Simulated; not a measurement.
diamond-type Si, (001) cell, strained to Si -1.0% (held in plane at the lattice of Si strained by -1 %): strain -0.97 and -0.97 % in plane, +0.70 % along the normal after relaxing.

```
CELL_PARAMETERS angstrom
      3.83035     0.00000     0.00000
      0.00000     3.83035     0.00000
      0.00000     0.00000     5.50849
ATOMIC_POSITIONS crystal
  Si 0.00000 0.00000 0.00000
  Si 0.50000 0.00000 0.25000
  Si 0.50000 0.50000 0.50000
  Si 0.00000 0.50000 0.75000
```

Levels used, each named beside its values: PBE (plane waves to 420 eV, PAW); r2SCAN (plane waves to 500 eV, PAW); PBE with spin-orbit coupling (plane waves to 420 eV, PAW); HSE06 (plane waves to 420 eV, PAW); HSE06 with spin-orbit coupling (plane waves to 420 eV, PAW). Geometries and values that name no level are of the first. Values not marked SOC have no spin–orbit coupling; PBE gaps are too small against experiment. Its k-point mesh 8×8×6, Fermi–Dirac width 0.01 eV. HSE06 ran on meshes of its own (5×5×4, 5×5×3); its edges and gaps are taken over the mesh and over extra points off it, mostly where PBE has its edges.

All levels ran on one geometry.

| level | mesh | gap (eV) | valence edge over the mean potential (eV) | conduction edge (eV) |
|---|---|---|---|---|
| PBE | 8×8×6 | 0.50 | 4.82 | 5.32 |
| r2SCAN | 8×8×6 | 0.68 | 4.75 | 5.43 |
| HSE06 | 5×5×4 | … | … | … |
| PBE+SOC | 8×8×6 | 0.48 | 4.84 | 5.32 |
| HSE06+SOC | 5×5×3 | … | … | … |

Task: Some entries are withheld; supply them.

Result: 
- HSE06, gap (eV): 1.06
- HSE06, valence edge over the mean potential (eV): 4.48
- HSE06, conduction edge (eV): 5.53
- HSE06+SOC, gap (eV): 1.04
- HSE06+SOC, valence edge over the mean potential (eV): 4.49
- HSE06+SOC, conduction edge (eV): 5.53
